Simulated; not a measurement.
Checking a run of the unnamed code on PtSb2 (Pa-3, 12 atoms in the cell). The aim is a self-consistent single point with DFT, PBE, plane waves, PAW files.

Cell that was meant: a = 6.3247 Å, b = 6.3247 Å, c = 6.3247 Å, α = 90.00°, β = 90.00°, γ = 90.00°.

Part of the input:

Unnamed-code input:
```yaml
basis:
  ecutwfc: 30.9 Ry
kpoints:
  mp_grid: { grid: [1, 1, 1] }
hamiltonian:
  xc: pbe
  pseudopotentials: { paw: { folder: ./paw }, kind: paw }
```

Log, with long lists cut:

```
WARN dft: RAYON_NUM_THREADS=1 ignored (pool sized by the plan → 1); use --threads N
Pseudopotentials: kind: paw
   [... lines left out ...]
Bands: 116, of which v1, the nominal top of the filled ones, is band 96 counted from 1 (95 counted from 0)
Symmetry: 24 space group operations
Space group: Pa-3 (ITA 205), of the structure as read, at distance tolerance 6.3e-5 Å
k-points: 1
Initial density: superposition of atomic densities (chi_scale 0.1, normalization cell, long waves kept (reshape's long-wave potential 0.00 eV rms))
Initial wavefunctions: pseudopotential atomic-orbital guess
Eigensolver: davidson
Functional: x = pbe(κ = 0.804, μ = 0.2195149727645171), c = pbe(β = 0.06672455060314922)
SCF iter   1: F=—  HF=-101990.711981 eV  |F-HF|=—  |Δ(HF+E_count)|=         —  Δρ=9.31e-2  dr2=3.01e1  ethr=3.10e-3  ⟨swp⟩=5.0  Hψ=401  notcnv=0  defer=6
all-band conjugate gradients solve this SCF's bands
preconditioner: auto → Resta (q_TF=auto, 2.606 Å⁻¹)
SCF iter   2: F=—  HF=-101984.602012 eV  |F-HF|=—  |Δ(HF+E_count)|=    6.11e0  Δρ=3.64e-2  dr2=3.84e0  ethr=3.10e-3  ⟨swp⟩=3.0  Hψ=233  notcnv=0  defer=16
   [... lines left out ...]
SCF iter   6: F=—  HF=-101983.796956 eV  |F-HF|=—  |Δ(HF+E_count)|=   1.41e-4  Δρ=6.41e-5  dr2=7.99e-6  ethr=1.24e-7  ⟨swp⟩=2.0  Hψ=183  notcnv=0  defer=13
SCF iter   7: F=—  HF=-101983.796934 eV  |F-HF|=—  |Δ(HF+E_count)|=   2.17e-5  Δρ=1.49e-5  dr2=4.74e-7  ethr=4.16e-9  ⟨swp⟩=2.0  Hψ=196  notcnv=0  defer=13
SCF iter   8: F=-101983.796934 eV  HF=-101983.796934 eV  |F-HF|=4.93e-9  |Δ(HF+E_count)|=   2.35e-7  Δρ=4.46e-6  dr2=4.04e-8  ethr=5.21e-11  ⟨swp⟩=13.0  Hψ=575  notcnv=0
SCF 1 converged in 8 iterations: F = -101983.796934 eV  dr2 = 4.04e-8
Free energy (F): -101983.796934 eV
Internal energy: -101983.791367 eV  (E = F + TS)
E sigma→0 (E₀):  -101983.794150 eV
Entropy (-TS):   -0.005568 eV (-0.464 meV/atom)
Fermi energy:    15.607192 eV
--- Forces (eV/Å), atoms counted from 1 ---
  atom   1  Sb    -2.04867348     2.04867348    -2.04867348
  atom   2  Sb    -2.04867348    -2.04867348     2.04867348
  atom   3  Sb    -2.04867348    -2.04867348    -2.04867348
  atom   4  Sb     2.04867348     2.04867348     2.04867348
  atom   5  Sb     2.04867348    -2.04867348    -2.04867348
  atom   6  Sb     2.04867348     2.04867348    -2.04867348
  atom   7  Sb    -2.04867348     2.04867348     2.04867348
   [... lines left out ...]
  atom  12  Pt     0.00000000     0.00000000     0.00000000
--- Stress (GPa, compression-positive) ---
       12.724815       0.000000       0.000000
        0.000000      12.724815       0.000000
        0.000000       0.000000      12.724815
  P = ⅓ Tr σ = 12.7248 GPa (127.248 kbar)
  The stress holds the Pulay correction. Without it, at fixed plane waves, as pw.x and ABINIT print it: P = 12.6719 GPa
```

Question: Is anything amiss in this input, and did it matter?

Answer: The run is not sound. The fault is a single k-point for a small cell. A small cell has a large Brillouin zone, and Γ alone misses how the bands vary across it. This matters even without a Fermi surface: here both meshes leave a small gap between filled and empty bands. To fix it, use a converged k-point mesh. The run converged in 8 iterations without an error; against the sound input the free energy drops by 345 meV/atom, the pressure goes from 14.72 to 12.72 GPa and the largest force goes from 0.097 to 3.548 eV/Å.

The sound input it was made from differs as follows (other fixes are possible):
```diff
-  mp_grid: { grid: [1, 1, 1] }
+  mp_grid: { grid: [3, 3, 3] }
```

With that input, the run converged in 8 iterations: free energy E − TS (on the zero of these files) -101979.6549 eV; pressure 14.72 GPa; largest force (vector length) 0.097 eV/Å (DFT, PBE, plane waves, PAW files).

On the sound input: the starting cell has typed, rounded lattice constants, without a prior relaxation at this level. Its lattice was rescaled by a random factor within 2.5 % of one. Spin-orbit coupling is off. Spin polarisation is off. With a pressure of about 15 GPa the cell is away from its equilibrium volume at this level. The unnamed code's pressure includes its estimate of the finite-basis (Pulay) stress.
